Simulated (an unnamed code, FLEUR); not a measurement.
A FLEUR input for a self-consistent single point of LuIr2 (Fd-3m, 6 atoms in the cell) (DFT, PBEsol, all-electron FLAPW (FLEUR), scalar-relativistic valence):

Input of the input generator:

```
LuIr2 FLAPW
&input film=f /
-0.0000000000 6.8316566275 6.8316566275
6.8316566275 -0.0000000000 6.8316566275
6.8316566275 6.8316566275 -0.0000000000
1.0
1.0 1.0 1.0

6
71 0.7500000000 0.7500000000 0.7500000000
71 0.5000000000 0.5000000000 0.5000000000
77 0.1250000000 0.6250000000 0.1250000000
77 0.1250000000 0.1250000000 0.1250000000
77 0.6250000000 0.1250000000 0.1250000000
77 0.1250000000 0.1250000000 0.6250000000

&comp jspins=1 /
&exco xctyp='PBEs' /
&kpt div1=6 div2=6 div3=6 gamma=t /
&end /
```

```xml
<?xml version="1.0" encoding="UTF-8" standalone="no"?>
<fleurInput fleurInputVersion="0.39">
   <comment>
      LuIr2 FLAPW                                                                                         
   </comment>
   <calculationSetup>
      <cutoffs Kmax="4.4" Gmax="17.6" GmaxXC="17.6" numbands="0"/>
      <scfLoop itmax="80" minDistance="0.00001" maxIterBroyd="25" imix="Anderson" alpha="0.05" precondParam="0.0" spinf="2.0"/>
      <coreElectrons ctail="T" frcor="F" kcrel="0" coretail_lmax="0"/>
      <xcFunctional name="PBEs" relativisticCorrections="F"/>
      <magnetism jspins="1"/>
      <soc l_soc="F" theta="0.0" phi="0.0" spav="F"/>
      <expertModes spex="0" secvar="F"/>
      <geometryOptimization l_f="T" forcealpha="1.0" forcemix="BFGS" epsdisp="0.00001" epsforce="0.00001"/>
      <ldaU l_linMix="F" mixParam="0.05" spinf="1.0"/>
   </calculationSetup>
   <cell>
      <bzIntegration valenceElectrons="110.0" mode="hist" fermiSmearingEnergy="0.00499791">
         <kPointListSelection listName="default-1"/>
         <!-- k-points included here -->
         <xi:include xmlns:xi="http://www.w3.org/2001/XInclude" href="kpts.xml"> </xi:include>
      </bzIntegration>
      <!-- symmetry operations included here -->
      <xi:include xmlns:xi="http://www.w3.org/2001/XInclude" href="sym.xml"> </xi:include>
      <bulkLattice scale="1.0">
         <bravaisMatrix>
            <row-1>    0.0000000000000000     6.8316566275000001     6.8316566275000001</row-1>
            <row-2>    6.8316566275000001     0.0000000000000000     6.8316566275000001</row-2>
            <row-3>    6.8316566275000001     6.8316566275000001     0.0000000000000000</row-3>
         </bravaisMatrix>
      </bulkLattice>
   </cell>
   <atomSpecies>
      <species name="Lutetium (Lu)" element="Lu" atomicNumber="71">
         <mtSphere radius="2.68" gridPoints="925" logIncrement="0.014"/>
         <atomicCutoffs lmax="10" lnonsphr="8"/>
         <electronConfig flipSpins="F">
            <coreConfig>(1s1/2) (2s1/2) (2p1/2) (2p3/2) (3s1/2) (3p1/2) (3p3/2) (4s1/2) (3d3/2) (3d5/2) (4p1/2) (4p3/2) (4d3/2) (4d5/2)</coreConfig>
            <valenceConfig>(5s1/2) (5p1/2) (5p3/2) (6s1/2) (4f5/2) (4f7/2) (5d3/2) (5d5/2)</valenceConfig>
            <stateOccupation state="(5d3/2)" spinUp="0.2" spinDown="0.2"/>
            <stateOccupation state="(5d5/2)" spinUp="0.3" spinDown="0.3"/>
         </electronConfig>
         <energyParameters s="6" p="6" d="5" f="4"/>
         <lo type="SCLO" l="0" n="5" eDeriv="0"/>
         <lo type="SCLO" l="1" n="5" eDeriv="0"/>
      </species>
      <species name="Iridium (Ir)" element="Ir" atomicNumber="77">
         <mtSphere radius="2.30" gridPoints="793" logIncrement="0.017"/>
         <atomicCutoffs lmax="10" lnonsphr="8"/>
         <electronConfig flipSpins="F">
            <coreConfig>(1s1/2) (2s1/2) (2p1/2) (2p3/2) (3s1/2) (3p1/2) (3p3/2) (4s1/2) (3d3/2) (3d5/2) (4p1/2) (4p3/2) (5s1/2) (4d3/2) (4d5/2) (4f5/2) (4f7/2)</coreConfig>
            <valenceConfig>(5p1/2) (5p3/2) (6s1/2) (5d3/2) (5d5/2)</valenceConfig>
            <stateOccupation state="(5d3/2)" spinUp="1.4" spinDown="1.4"/>
            <stateOccupation state="(5d5/2)" spinUp="2.1" spinDown="2.1"/>
         </electronConfig>
         <energyParameters s="6" p="6" d="5" f="5"/>
         <lo type="SCLO" l="1" n="5" eDeriv="0"/>
      </species>
   </atomSpecies>
   <atomGroups>
      <atomGroup species="Lutetium (Lu)">
         <relPos label="                   1">-3.000/8.000 -3.000/8.000 -3.000/8.000</relPos>
         <relPos label="                   2">3.000/8.000 3.000/8.000 3.000/8.000</relPos>
         <force calculate="T" relaxXYZ="TTT"/>
      </atomGroup>
      <atomGroup species="Iridium (Ir)">
         <relPos label="                   3">.0000000000 1.000/2.000 .0000000000</relPos>
         <relPos label="                   4">.0000000000 .0000000000 .0000000000</relPos>
         <relPos label="                   5">1.000/2.000 .0000000000 .0000000000</relPos>
         <relPos label="                   6">.0000000000 .0000000000 1.000/2.000</relPos>
         <force calculate="T" relaxXYZ="TTT"/>
      </atomGroup>
   </atomGroups>
   <output dos="F" band="F" slice="F">
      <checks vchk="F" cdinf="F"/>
      <bandDOS minEnergy="-.5*Htr" maxEnergy="0.5*Htr" sigma="0.015" storeEVData="T"/>
      <vacuumDOS vacdos="F" integ="F" star="F" nstars="0" locx1="0.0" locy1="0.0" locx2="0.0" locy2="0.0" nstm="0" tworkf="0.0"/>
      <unfoldingBand unfoldBand="F" supercellX="1" supercellY="1" supercellZ="1"/>
      <plotting iplot="0" polar="F">
         <plot TwoD="T" vec1="  1.0  0.0  0.0" vec2="  0.0  1.0  0.0" vec3="  0.0  0.0  1.0" zero="  0.0  0.0  0.0" file="plot"/>
      </plotting>
      <chargeDensitySlicing numkpt="0" minEigenval="0.0" maxEigenval="0.0" nnne="0" pallst="F"/>
      <specialOutput eonly="F"/>
      <magneticCircularDichroism mcd="F" energyLo="-10.0" energyUp="0.0"/>
   </output>
  <!-- We include the file relax.xml here to enable relaxations (see documentation) -->
  <xi:include xmlns:xi="http://www.w3.org/2001/XInclude" href="relax.xml"> <xi:fallback/> </xi:include>
</fleurInput>
```

### Question
Give the unnamed-code input for the same structure, mesh, smearing and functional.

### Answer
This is the input that was run; spellings and numerical settings could be chosen otherwise.

Unnamed-code input:
```yaml
crystal:
  lattice:
    - [0.00000000, 3.61515700, 3.61515700]
    - [3.61515700, 0.00000000, 3.61515700]
    - [3.61515700, 3.61515700, 0.00000000]
  atoms:
    - { symbol: Lu, position_ang: [5.42273550, 5.42273550, 5.42273550] }
    - { symbol: Lu, position_ang: [3.61515700, 3.61515700, 3.61515700] }
    - { symbol: Ir, position_ang: [2.71136775, 0.90378925, 2.71136775] }
    - { symbol: Ir, position_ang: [0.90378925, 0.90378925, 0.90378925] }
    - { symbol: Ir, position_ang: [0.90378925, 2.71136775, 2.71136775] }
    - { symbol: Ir, position_ang: [2.71136775, 2.71136775, 0.90378925] }
kpoints:
  mp_grid:
    grid: [6, 6, 6]
hamiltonian:
  xc: pbesol
  pseudopotentials:
    paw: { folder: ./paw }
    kind: paw
scf:
  occupations:
    method: fermi_dirac
    width: 0.136
output:
  forces: true
  eigenvalues: true
  stress: true
```

Basis, cutoffs, solver keys and any potentials are the target program's own. This input uses DFT, PBEsol, plane waves, PAW files made with PBE.

The starting cell comes from a database of computed structures (which also holds hypothetical and non-ambient phases and stackings), without a prior relaxation at this level. Its lattice was rescaled by a random factor within 2.5 % of one. For this run, on top of that: lattice scaled by 0.98.
